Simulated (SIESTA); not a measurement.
# Several settings converged on Ag (Fm-3m, 1 atom in the cell)

```
Ag
1.0
    0.00000     2.05523     2.05523
    2.05523     0.00000     2.05523
    2.05523     2.05523     0.00000
Ag
1
Cartesian
  0.00000   0.00000   0.00000
```

Base method: GGA PBE, numerical atomic orbitals TZP, PseudoDojo PBE standard norm-conserving potentials (rewritten from UPF to PSML) in SIESTA.

Base settings: XC.functional = GGA; XC.authors = PBE; potentials = PseudoDojo PBE standard; PAO.BasisSize = TZP; PAO.EnergyShift = 0.01 Ry; MeshCutoff = 350 Ry; kgrid.MonkhorstPack = 5 5 5; OccupationFunction = FD; ElectronicTemperature = 1160.45 K; MaxSCFIterations = 150.

Core times come from one kind of shared machine, to one figure; runs under 30 s give none.

**The cutoff of the real-space grid**

The second cell is the first with its lattice scaled by 0.98.

The mesh stays at the base's, so the ladder's end is converged at best in this setting alone.

Only quantities that move along the ladder and can be compared are tabulated.

```tsv
MeshCutoff	free energy less the last step's (meV/atom)	energy of the compressed cell less the first (meV/atom)	pressure (GPa)
122 Ry (126 Ry used)	-114.23	34.92	2.31
140 Ry (159 Ry used)	-58.05	31.95	0.92
193 Ry (196 Ry used)	-28.05	27.21	0.88
280 Ry (283 Ry used)	-8.84	24.98	0.40
420 Ry (442 Ry used)	-2.75	24.46	0.32
473 Ry (503 Ry used)	-1.81	24.33	0.33
612 Ry (636 Ry used)	-0.89	24.27	0.12
840 Ry (1131 Ry used)	0.00	24.25	0.31
```

Coarsest MeshCutoff that holds the pressure within 0.5 GPa of the last step, with all finer ones: 280 Ry (283 Ry used); the step before is off by 0.57 GPa.

Coarsest MeshCutoff that holds the free energy within 5 meV/atom of the last step, with all finer ones: 420 Ry (442 Ry used); the step before is off by 8.8 meV/atom.

Coarsest MeshCutoff that holds the energy of the compressed cell less the first within 0.5 meV/atom of the last step, with all finer ones: 420 Ry (442 Ry used); the step before is off by 0.73 meV/atom.

The energy difference between the two cells stays within 1 meV/atom of the last step's from 280 Ry on, the total only from 612 Ry on: much of the error is common to both cells and cancels.

**The cutoff with the stringent set's file**

Level: DFT, GGA PBE, numerical atomic orbitals TZP, PseudoDojo PBE stringent norm-conserving potentials (rewritten from UPF to PSML).

In this ladder: pseudopotentials = PseudoDojo PBE stringent. At equal grids the pressures and energy differences match the standard set's to every digit shown: for Ag the two sets evidently hold the same potential, so this ladder doesn't test a harder one.

The second cell is the first with its lattice scaled by 0.98.

The mesh stays at the base's, so the ladder's end is converged at best in this setting alone.

Only quantities that move along the ladder and can be compared are tabulated.

| MeshCutoff | free energy less the last step's (meV/atom) | energy of the compressed cell less the first (meV/atom) | pressure (GPa) |
|---|---|---|---|
| 158 Ry (159 Ry used) | -57.57 | 31.95 | 0.92 |
| 193 Ry (196 Ry used) | -27.57 | 27.21 | 0.88 |
| 245 Ry (283 Ry used) | -8.35 | 24.98 | 0.40 |
| 420 Ry (442 Ry used) | -2.26 | 24.46 | 0.32 |
| 525 Ry (636 Ry used) | -0.40 | 24.27 | 0.12 |
| 700 Ry (785 Ry used) | 0.00 | 24.34 | 0.25 |

Coarsest MeshCutoff that holds the pressure within 0.5 GPa of the last step, with all finer ones: 245 Ry (283 Ry used); the step before is off by 0.63 GPa.

Coarsest MeshCutoff that holds the free energy within 1 meV/atom of the last step, with all finer ones: 525 Ry (636 Ry used); the step before is off by 2.3 meV/atom.

Coarsest MeshCutoff that holds the energy of the compressed cell less the first within 2 meV/atom of the last step, with all finer ones: 245 Ry (283 Ry used); the step before is off by 2.9 meV/atom.

The energy difference between the two cells stays within 1 meV/atom of the last step's from 245 Ry on, the total only from 525 Ry on: much of the error is common to both cells and cancels.

**The relaxed cell against the cutoff**

In this ladder: MD.TypeOfRun = FIRE; MD.Steps = 40; MD.MaxForceTol = 0.02 eV/Ang; MD.VariableCell = true; MD.MaxStressTol = 0.05 GPa.

The mesh stays at the base's, so the ladder's end is converged at best in this setting alone.

Only quantities that move along the ladder and can be compared are tabulated.

```tsv
MeshCutoff	relaxed volume (Å³/atom)	relaxation steps	core time / last (rough)
175 Ry (193 Ry used)	17.570	30	0.7
245 Ry (281 Ry used)	17.445	11	–
420 Ry (441 Ry used)	17.416	10	0.5
525 Ry (635 Ry used)	17.379	9	0.7
700 Ry (784 Ry used)	17.396	9	1
```

Coarsest MeshCutoff that holds the relaxed volume within 0.035 Å³/atom of the last step, with all finer ones: 420 Ry (441 Ry used); the step before is off by 0.049 Å³/atom.

At the lowest cutoff the cell relaxes to a volume 1.0 % larger than at the highest.

On the base run: the starting cell has typed, rounded lattice constants, without a prior relaxation at this level. Its lattice was rescaled by up to half a per cent. Values carry the incompleteness of an atom-centred basis. Without a gap this mesh is coarse (it stands for a supercell whose shortest vector is 15 Å).

Left out of this page: 9 runs of the series outside the window shown, repeating another row's setting, or not comparable.
